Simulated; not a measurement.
Y on the 1x1 (111) surface of rock-salt TiN (cut with top plane N), one in a 2x2 cell, energies for each (31.2 Å²). Energies are against an atom of hcp Y, without zero-point or thermal terms; each row is named by its start.

Host crystal: rock-salt TiN, a metal or without a clear band gap (PBE).

Computed with PBE (plane waves to 420 eV, PAW).

Set-up: 29 atoms, 6.9 Å thick at the start under the adsorbate (thin: gaps and levels are the slab's own); mesh 5x5x1; 0.1 eV smearing; dipole correction on; 12 atoms held, the rest relaxed; each run with such symmetry as its start has; no spin, no spin-orbit, no U, no dispersion correction.

A negative adsorption energy means that the adsorbate is more stable on the surface than in its reference. Starts that drift may end in the same place; those on top N and top Ti are held there by symmetry and need not be minima. The atoms listed as close are neighbours within a loose distance, not all of them bonded. Heights count from the host atoms within 0.3 Å of the top one.

```
starting site                                E_ads (eV)  height (Å)  nearest host atom (Å)   close to   change of the vacuum step (eV)  lateral drift (Å)
-------------------------------------------  ----------  ----------  ---------------------  ----------  ------------------------------  -----------------
top N                                             -0.24        1.92                 N 1.94    N + 3 Ti                           -3.62                0.0
top Ti                                            -2.65        1.38                 N 2.17  3 N + 7 Ti                           -4.52                0.0
hollow beside Ti                                  -3.11        1.39                 N 2.15  3 N + 3 Ti                           -4.66                0.9
hollow N-N-N-Ti-Ti-Ti over N at depth 2.3 Å       -3.11        1.39                 N 2.15  3 N + 3 Ti                           -4.66                0.0
bridge N (span 1.7 Å)                             -3.11        1.39                 N 2.15  3 N + 3 Ti                           -4.66                0.9
```
